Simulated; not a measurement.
Start of a relaxation of (Ba,Pb)ZrO3 alloy cell Ba3PbZr4O12 (perovskite start), prepared with a machine-learned potential:

```yaml
crystal:
  lattice:
    - [4.24250, 4.24725, -0.00442]
    - [-4.25445, 4.25920, -0.00051]
    - [-0.00390, -0.00494, 8.48223]
  atoms:
    - { symbol: Ba, position: [0.00300, 0.00443, 0.00125] }
    - { symbol: Ba, position: [0.99815, 0.99797, 0.49942] }
    - { symbol: Pb, position: [0.54680, 0.55953, 0.99371] }
    - { symbol: Ba, position: [0.50151, 0.50266, 0.49823] }
    - { symbol: Zr, position: [0.49813, 0.00479, 0.25069] }
    - { symbol: Zr, position: [0.49866, 0.00565, 0.74924] }
    - { symbol: Zr, position: [0.00167, 0.49917, 0.24997] }
    - { symbol: Zr, position: [0.00380, 0.49794, 0.74999] }
    - { symbol: O, position: [0.51946, 0.96774, 0.00056] }
    - { symbol: O, position: [0.48115, 0.99798, 0.50089] }
    - { symbol: O, position: [0.95105, 0.50549, 0.00049] }
    - { symbol: O, position: [0.00953, 0.49833, 0.50088] }
    - { symbol: O, position: [0.23477, 0.75623, 0.24629] }
    - { symbol: O, position: [0.24438, 0.74657, 0.75767] }
    - { symbol: O, position: [0.75625, 0.23524, 0.26133] }
    - { symbol: O, position: [0.75094, 0.24008, 0.74056] }
    - { symbol: O, position: [0.24698, 0.24842, 0.24051] }
    - { symbol: O, position: [0.24056, 0.24016, 0.76158] }
    - { symbol: O, position: [0.73430, 0.73616, 0.25764] }
    - { symbol: O, position: [0.73946, 0.73941, 0.74492] }
```

Level of theory: PBE (plane waves to 420 eV, PAW). No spin–orbit coupling. Its k-point mesh 4×4×3, Fermi–Dirac width 0.01 eV.

Held fixed: nothing of the cell; free forces relaxed under 0.03 eV/Å.

### Question
What does it relax into, and how much energy is released?

### Answer
The energy falls by 0.079 eV, and the end has space group P1.

```yaml
crystal:
  lattice:
    - [4.22735, 4.23589, -0.00022]
    - [-4.22813, 4.23671, -0.00008]
    - [-0.00015, -0.00033, 8.42151]
  atoms:
    - { symbol: Ba, position: [0.00444, 0.00564, 0.00029] }
    - { symbol: Ba, position: [0.99936, 0.00041, 0.50013] }
    - { symbol: Pb, position: [0.55132, 0.55293, 0.00042] }
    - { symbol: Ba, position: [0.50557, 0.50659, 0.50020] }
    - { symbol: Zr, position: [0.49866, 0.00697, 0.25069] }
    - { symbol: Zr, position: [0.49872, 0.00699, 0.74990] }
    - { symbol: Zr, position: [0.00576, 0.49980, 0.25065] }
    - { symbol: Zr, position: [0.00579, 0.49986, 0.74993] }
    - { symbol: O, position: [0.48164, 0.98481, 0.00030] }
    - { symbol: O, position: [0.51464, 0.97300, 0.50031] }
    - { symbol: O, position: [0.98297, 0.48194, 0.00029] }
    - { symbol: O, position: [0.97258, 0.51663, 0.50031] }
    - { symbol: O, position: [0.23391, 0.75660, 0.25504] }
    - { symbol: O, position: [0.23264, 0.75785, 0.74568] }
    - { symbol: O, position: [0.75545, 0.23505, 0.25589] }
    - { symbol: O, position: [0.75668, 0.23379, 0.74485] }
    - { symbol: O, position: [0.24697, 0.24811, 0.26864] }
    - { symbol: O, position: [0.24816, 0.24932, 0.73182] }
    - { symbol: O, position: [0.73325, 0.73440, 0.23071] }
    - { symbol: O, position: [0.73207, 0.73323, 0.76976] }
```
